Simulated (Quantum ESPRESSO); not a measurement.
## Parameter sweep on MgTa2N3 (P6_3/mcm, 24 atoms in the cell)

```
MgTa2N3
1.0
    5.21321     0.00000     0.00000
   -2.60661     4.51477     0.00000
    0.00000     0.00000    10.45845
Mg Ta N
4 8 12
Direct
  0.66667   0.33333   0.50000
  0.33333   0.66667   0.50000
  0.33333   0.66667   0.00000
  0.66667   0.33333   0.00000
  0.33606   0.33606   0.75000
  0.66394   0.66394   0.25000
  0.00000   0.33606   0.25000
  0.00000   0.66394   0.75000
  0.66394   0.00000   0.75000
  0.33606   0.00000   0.25000
  0.00000   0.00000   0.00000
  0.00000   0.00000   0.50000
  0.67102   0.00000   0.11958
  0.32898   0.00000   0.88042
  0.67102   0.67102   0.61958
  0.32898   0.32898   0.38042
  0.00000   0.67102   0.11958
  0.00000   0.32898   0.88042
  0.32898   0.00000   0.61958
  0.67102   0.00000   0.38042
  0.32898   0.32898   0.11958
  0.67102   0.67102   0.88042
  0.00000   0.32898   0.61958
  0.00000   0.67102   0.38042
```

Base run A: LDA (PZ), GBRV 1.5 ultrasoft (LDA) pseudopotentials (Quantum ESPRESSO 7.5), self-consistent single point.

Its settings: ecutwfc = 40 Ry; ecutrho = 320 Ry; occupations = smearing; smearing = marzari-vanderbilt; degauss = 0.0036749 Ry; potentials = {Mg: mg_lda_v1.4.uspp.F.UPF, Ta: ta_lda_v1.uspp.F.UPF, N: n_lda_v1.2.uspp.F.UPF}; K_POINTS = automatic 6 6 3 0 0 0; conv_thr = 1e-10 Ry; mixing_beta = 0.3.

The starting cell comes from a database of computed structures (which also holds hypothetical and non-ambient phases and stackings), without a prior relaxation at this level. Spin polarisation is off. In the base run, with a pressure of about -11 GPa the cell is away from its equilibrium volume at this level.

ΔF is the free energy per atom less that of run A. 

Run A gave: pressure (GPa) -11.49; largest force (eV/Å) 0.397; k-points 14.

Runs:
- B: K_POINTS = automatic 3 3 2 0 0 0
- C: K_POINTS = automatic 3 3 2 1 1 1
- D: K_POINTS = automatic 4 4 2 0 0 0
- E: K_POINTS = automatic 4 4 2 1 1 1
- F: K_POINTS = automatic 5 5 3 0 0 0
- G: K_POINTS = automatic 5 5 3 1 1 1
- H: K_POINTS = automatic 6 6 3 1 1 1
- I: K_POINTS = automatic 6 6 3 0 0 1

Task: What does run C change against A?

Result: The free energy falls by 1.8 meV/atom, the pressure moves little (-11.49 to -11.53 GPa), the largest force stays at 0.397 eV/Å and a gap of 0.81 eV appears between the sampled points, where there was none. It is an artefact of the mesh: the shifted points skip Γ, and run A, which includes it, finds no clean gap.

Task: What does run H change against A?

Result: The free energy hardly moves (within 1 meV/atom), the pressure hardly changes (-11.49 to -11.50 GPa), the largest force moves little (0.397 to 0.389 eV/Å) and a gap of 0.41 eV appears between the sampled points, where there was none. This too is an artefact of the shifted mesh, which skips Γ, and not the crystal's gap.

Task: What does run G change against A?

Result: The free energy stays essentially unchanged (within 1 meV/atom), the pressure hardly changes (-11.49 to -11.50 GPa), the largest force moves little (0.397 to 0.389 eV/Å) and a gap of 0.43 eV appears between the sampled points, where there was none. Again the shifted mesh skips Γ, so this is not the crystal's gap.

```tsv
run	ΔF (meV/atom)	pressure (GPa)	largest force (eV/Å)	k-points
A	0.00	-11.49	0.397	14
B	5.3	-11.38	0.390	6
C	-1.75	-11.53	0.397	4
D	0.91	-11.46	0.398	8
E	-0.63	-11.51	0.393	6
F	0.29	-11.48	0.398	10
G	-0.29	-11.50	0.389	18
H	-0.21	-11.50	0.389	24
I	0.08	-11.49	0.396	14
```
